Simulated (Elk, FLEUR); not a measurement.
Code comparison for Ho (P6_3/mmc, 2 atoms in the cell)

Self-consistent single point.

```xyz
2
Lattice="3.5883 0.0000 0.0000 -1.7942 3.1076 0.0000 0.0000 0.0000 5.5015" Properties=species:S:1:pos:R:3 pbc="T T T"
Ho     0.0000     2.0717     1.3754
Ho     1.7942     1.0359     4.1261
```
Moments meant for the start (each program seeds them in its own way; μB, in the order of the atoms Ho Ho): 4.0 4.0.

Both runs started ferromagnetic, but not from equal moments: FLEUR from 3.0 μB per atom, Elk from a magnetic field on each atom that was reduced during the run.

All programs got the same cell, k-point mesh and kind of occupations (in FLEUR's words: jspins = 2; fermiSmearingEnergy = 0.00183747 Htr; mesh (inpgen div1-3) = 11 11 7); potentials, basis and cutoffs are each program's usual ones.

```
code                                                                   model  size of the net moment (μB/atom)           cutoff
-----  ---------------------------------------------------------------------  --------------------------------  ---------------
FLEUR           PBE, all-electron FLAPW (FLEUR), scalar-relativistic valence                              3.32  Kmax 3.8 1/bohr
Elk    PBE, all-electron FP-LAPW, Elk's shipped species files, LAPW+lo basis                              3.66       rgkmax 7.5
```

In FLEUR the moment inside each atom's sphere (3.44 μB) is larger than the net moment per atom, so the electrons between the spheres are polarised against the atoms. In Elk it is smaller (3.54 μB), so they are polarised along with them.

The spread over the programs that give each value: size of the net moment within 0.34 μB/atom.

The starting cell comes from a database of computed structures (which also holds hypothetical and non-ambient phases and stackings), without a prior relaxation at this level. Its lattice was rescaled by a random factor within 2.5 % of one. On FLEUR's run: Spin-orbit coupling is off. The magnetic order is the one reached from the ferromagnetic start; others were not searched systematically. With U or open f shells several self-consistent states can exist. The f electrons are in the valence without U or exact exchange, which can misplace them near the Fermi level. Spin-orbit terms, which matter for f shells, are left out, so the moments of both programs are spin moments only, without holmium's large orbital moment. Values depend on the basis (sphere radii, cutoffs, local orbitals), which need not be converged.

Why do the programs differ, and what cannot be compared?

The net moments belong to different self-consistent states, with opposite polarisation between the spheres, so their difference is no measure of the programs' numerical agreement. In ferromagnetic heavy lanthanides the conduction electrons are normally polarised along the 4f spins, as in Elk's run, so FLEUR's state is probably a higher one. What each basis and cutoff leave unconverged can add to it. The zero of total energies and Fermi levels follows the potentials and each program's conventions, so they are not compared here. FLEUR and Elk treat all electrons, but the usual bases taken here (sphere radii, linearisation, local orbitals, empty states) were not tested for convergence, so the values are no reference for the others. Site moments depend on each program's spheres or projections; the total moment of the cell does not.

Left out of this page: unnamed code (unsound by tests on forces, stress, charge or solver warnings); Quantum ESPRESSO and GPAW (stopped by limits of time or memory).
